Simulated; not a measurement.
## Amorphous B$_{18}$Li$_{24}$O$_{39}$

A CHGNet melt-quench gave the starting glass, which DFT then relaxed. O atoms were pushed apart under 1.9 Å during the dynamics, to hinder bonds among them. The hot cell started wider than the set density and was brought back towards it in steps. It is the lowest in DFT energy of 2 quenches. It is a model cell: composition and starting density were chosen by hand, and all elements were melted together. No dispersion term was used.

Methods: PBE, scalar-relativistic without spin-orbit coupling; r2SCAN, scalar-relativistic without spin-orbit coupling; HSE06, scalar-relativistic without spin-orbit coupling. Geometry, pressure, stress and energy are those of the PBE run. Its sampling: a 2×2×2 Γ-centred mesh; Fermi-Dirac width 0.02 eV; no spin polarisation. Other functionals are single points at the zone centre (r2SCAN at 500 eV; exact exchange cut at the cell's faces), free to take moments where seeds were set. At PBE the levels at the filled edge of the gap are localised (band-tail or defect states), and the nearest spread-out levels lie 5.2 eV apart at the zone centre.

```yaml
number_of_atoms_in_the_cell: 81
Density (volume relaxed, without dispersion): 1.94 g/cm^3
volume_per_atom: 10.40 Å^3
Pressure on a 2×2×2 Γ-centred mesh: -0.01 GPa
Largest force and stress component on that mesh (the relaxation ran on the zone centre alone): 0.03 eV/Å and 0.0 GPa
Energy relative to B2O3 (P3_121) + Li2O (Fm-3m) (lowest mix at this level among the phases computed, not always the ambient ones): -0.135 eV/atom
Level gap on a 2×2×2 Γ-centred mesh (PBE): 4.48 eV
Level gap at the zone centre (PBE): 4.51 eV
Level gap at the zone centre (r2SCAN): 4.95 eV
Level gap at the zone centre (HSE06): 6.14 eV
```

Cut-offs for bonds: B-B 1.97 Å, B-Li 2.35 Å, B-O 1.68 Å, Li-Li 2.86 Å, Li-O 2.52 Å, O-O 1.58 Å. Two cations that share two anions don't count as bonded, nor two that share one unless they lie closer than B-B 1.80 Å, B-Li 2.29 Å, Li-Li 2.78 Å.

The mean coordination of B by anions is 3.06 (17 with 3, 1 with 4). The mean coordination of Li by anions is 3.96 (6 with 3, 13 with 4, 5 with 5); 10 close contacts or bonds to cations besides, the mean coordination of O comes out as 3.85 (1 with 2, 10 with 3, 23 with 4, 4 with 5, 1 with 6) and the mean Li-O bond is 2.041 Å (spread 0.140 Å, 95 counted). The mean B-O bond is 1.394 Å (spread 0.046 Å, 55 counted).

Its density started from a set value of 1.96 g/cm³. The simulated quench (nominally 260 K/ps over its main leg) is rapid and tends to freeze in more defects than a deposited or slowly cooled glass has. A cell of this size samples the disorder only roughly. Volume and shape were free in the relaxation.
